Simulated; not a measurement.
**SrTiO3: biaxial strain +1.50 %, plane normal [111], relaxed out of plane**

Start from SrTiO$_{3}$ in the cubic perovskite structure (space group Pm-3m, No. 221; a = 3.936 Å). Axes: x, y, z lie along the cube axes.

Modification: biaxial strain +1.50 %, plane normal [111], relaxed out of plane (Cartesian); in-plane vectors clamped, the third vector and the atoms free.

Level of theory: PBE, PAW, 420 eV (no SOC). Settings: 8×8×8 k-points, 0.05 eV Fermi–Dirac smearing.

The volume per atom rises by 0.26 Å³ (12.20 Å³ → 12.46 Å³) and the space group changes from Pm-3m (No. 221) to R-3m (No. 166). The shortest interatomic distance goes up by 0.014 Å, from 1.968 Å to 1.982 Å and the energy rises by 5.9 meV/atom. The pressure (mean of the normal stresses, compression positive) shrinks by 3.384 GPa, from 0.01 GPa to -3.38 GPa and the band gap falls by 0.12 eV (1.84 eV → 1.72 eV). The gap character amounts to indirect, T → Γ and the smallest direct gap decreases by 0.16 eV (2.20 eV → 2.04 eV). The electron mass is 0.70 mₑ out of plane, 0.54 mₑ in plane (at Γ) and the hole mass comes out as 2.3 mₑ out of plane, 0.99 mₑ in plane (at R). The out-of-plane strain comes out as -0.88 % and the ratio −ε⊥/ε∥ comes out as 0.59. The mean in-plane stress (compression positive) comes out as -5.1 GPa.

Final structure (turned so that z lies along the plane normal):

```
CELL_PARAMETERS angstrom
      5.65044     0.00000     0.00000
      2.82522     4.89342     0.00000
      2.82522    -1.63114     2.25270
ATOMIC_POSITIONS crystal
  Sr 0.00000 0.00000 0.00000
  Ti 0.00000 0.50000 0.50000
  O  0.50000 0.00000 0.00000
  O  0.00000 0.50000 0.00000
  O  0.50000 0.50000 0.00000
```

Cost of the whole job for the changed cell (relaxation, final SCF and bands): roughly 50 core-seconds.

Effective masses come from finite differences of ±0.01 Å⁻¹. No phonon test of stability was made. The final runs are not spin-polarised. Many cubic perovskites are stable only at high temperature; tilts and polar distortions were not tested. Labels are those of the standard path for the cell's own space group.
